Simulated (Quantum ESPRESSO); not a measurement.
A working Quantum ESPRESSO input for ZnSnO3 (R3c, 10 atoms in the cell) (DFT, PBE, plane waves, GBRV 1.5 ultrasoft (PBE) pseudopotentials):

```fortran
&CONTROL
  calculation = 'scf'
  prefix = 'pwscf'
  outdir = './out'
  pseudo_dir = './'
  tprnfor = .true.
  tstress = .true.
/
&SYSTEM
  ibrav = 0
  celldm(1) = 10.5637232140
  nat = 10
  ntyp = 3
  ecutwfc = 50
  ecutrho = 250
  occupations = 'fixed'
  nbnd = 54
/
&ELECTRONS
  conv_thr = 1.0d-10
  mixing_beta = 0.7
/
ATOMIC_SPECIES
Zn    65.3800  zn_pbe_v1.uspp.F.UPF
Sn   118.7100  sn_pbe_v1.4.uspp.F.UPF
O     15.9990  o_pbe_v1.2.uspp.F.UPF
CELL_PARAMETERS {alat}
   0.4727667753     0.2729520250     0.8378476999
  -0.4727667753     0.2729520250     0.8378476999
   0.0000000000    -0.5459040500     0.8378476999
ATOMIC_POSITIONS {crystal}
Zn    0.2840700000    0.2840700000    0.2840700000
Zn    0.7840700000    0.7840700000    0.7840700000
Sn    0.0018400000    0.0018400000    0.0018400000
Sn    0.5018400000    0.5018400000    0.5018400000
O     0.8927700000    0.2128100000    0.6071000000
O     0.6071000000    0.8927700000    0.2128100000
O     0.2128100000    0.6071000000    0.8927700000
O     0.1071000000    0.7128100000    0.3927700000
O     0.7128100000    0.3927700000    0.1071000000
O     0.3927700000    0.1071000000    0.7128100000
K_POINTS {automatic}
3 3 3  0 0 0
```

The run converged in 14 iterations: free energy E − TS -19532.5333 eV; top of the valence band (on the code's own zero) 9.84 eV; gap on the k-point mesh 1.34 eV; pressure 4.86 GPa; largest force (vector length) 0.066 eV/Å. Each of these slips is then made, one at a time:

(1)
```diff
   nbnd = 54
-/
 &ELECTRONS
```

(2)
```diff
+  electron_maxstep = 5
```

(3)
```diff
-  ecutwfc = 50
+  ecutwfc = 50.0
-O     0.3927700000    0.1071000000    0.7128100000
+O     0,3927700000    0,1071000000    0,7128100000
```

**Question.** Predict the outcome of each change.

**Answer.** 
(1) A namelist without its closing slash. The program stopped before any SCF iteration.
```
Error in routine  read_namelists (1):
bad line in namelist &system: "&ELECTRONS" (error could be in the previous line)
```

(2) An iteration limit that is too low. The run ended unconverged after 5 iterations.

(3) Decimal commas. The program stopped before any SCF iteration.
```
Error in routine card_atomic_positions (1):
Error while parsing atomic position card.
```

The starting cell comes from a database of computed structures (which also holds hypothetical and non-ambient phases and stackings), without a prior relaxation at this level. Its lattice was rescaled by a random factor within 2.5 % of one. In the base run, with a pressure of about 5 GPa the cell is away from its equilibrium volume at this level.

Left out of this page: 4 runs of the series outside the window shown, repeating another row's setting, or not comparable.
